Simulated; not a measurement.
Response to strain in ZnCu2SnS4

The parent structure is ZnCu₂SnS₄ (space group I-4, No. 82; a = 5.4141 Å, c = 10.8216 Å). Axes: x, y, z lie along a, b, c of the conventional cell.

Strains are applied to the cell and any free atomic positions relax; under biaxial strain the out-of-plane vector relaxes too.

Level of theory: r2SCAN (plane waves to 500 eV, PAW, no spin-orbit coupling).

Notes on the quantities. in-plane stress: mean in-plane stress (compression positive); energy relative to the base: free energy F.

```tsv
change	shortest interatomic distance	in-plane stress	energy relative to the base	band gap
base	2.299 Å	–	0 meV/atom	0.47 eV
biaxial strain −1.12 %, plane normal [001], relaxed out of plane	2.292 Å	+1.0 GPa	+1.4 meV/atom	0.53 eV
biaxial strain +0.88 %, plane normal [001], relaxed out of plane	2.306 Å	-0.7 GPa	+0.8 meV/atom	0.43 eV
biaxial strain +1.23 %, plane normal [001], relaxed out of plane	2.308 Å	-1.0 GPa	+1.6 meV/atom	0.42 eV
biaxial strain +4.26 %, plane normal [001], relaxed out of plane	2.330 Å	-3.3 GPa	[?]	0.30 eV
uniaxial strain ε_zz = +5.63 %	[?]	–	+19 meV/atom	0.32 eV
```

Q: Fill in the withheld entries from the trend.

A: 
- biaxial strain +4.26 %, plane normal [001], relaxed out of plane, energy relative to the base: +18 meV/atom
- uniaxial strain ε_zz = +5.63 %, shortest interatomic distance: 2.348 Å

Whether these cells are dynamically stable was not tested. All final runs are without spin polarisation.

The program is a first-principles code.
